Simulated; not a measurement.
The reference is K2Se in the anti-fluorite structure (space group Fm-3m, No. 225; a = 7.610 Å). Axes: x, y, z lie along the cube axes.

Method: PBEsol (PAW, no SOC).

Before the change:

| Item | Value |
|---|---|
| Electron mass | 0.31 mₑ (at Γ) |
| Pressure | 0.01 GPa |
| Band gap | 2.11 eV |
| Smallest direct gap | 2.27 eV |

Perturbation: the cell is compressed by 2.00 % along z with no lateral relaxation; the atoms relax in the strained cell.

Task: Predict the new electron mass, pressure, band gap, smallest direct gap and energy relative to the base.

Result: The electron mass remains 0.31 mₑ (at Γ); the pressure (mean of the normal stresses, compression positive) increases by 0.36 GPa, from 0.01 GPa to 0.37 GPa; the band gap increases by 0.03 eV (2.11 eV → 2.14 eV); the smallest direct gap rises by 0.04 eV to 2.31 eV; the energy grows by 1.5 meV/atom.

Effective masses come from finite differences of ±0.01 Å⁻¹. No phonon test of stability was made.
